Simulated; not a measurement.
Consider Ta in the bcc (W type) structure (space group Im-3m, No. 229; a = 3.282 Å).

Now apply this change: cell and atoms relaxed at a pressure of 30 GPa.

Levels (PAW): PBEsol (420 eV, no SOC); r2SCAN (500 eV, scalar-relativistic without spin-orbit coupling).

The geometry is relaxed with PBEsol.

* **PBEsol pressure**: 30.0 GPa

**Question.** What does r2SCAN give at this geometry for the pressure?

**Answer.** The pressure goes up by 6.0 GPa, from 30.0 GPa to 36.0 GPa.

Single points use the geometry relaxed with PBEsol. Their cutoffs differ, which shifts pressures a little. Load acts through the strain it causes; cell and atoms are relaxed under it. No symmetry-breaking start was tried, so stability is untested. Competing phases were not computed; real tantalum stays bcc at this pressure. The final runs are not spin-polarised.
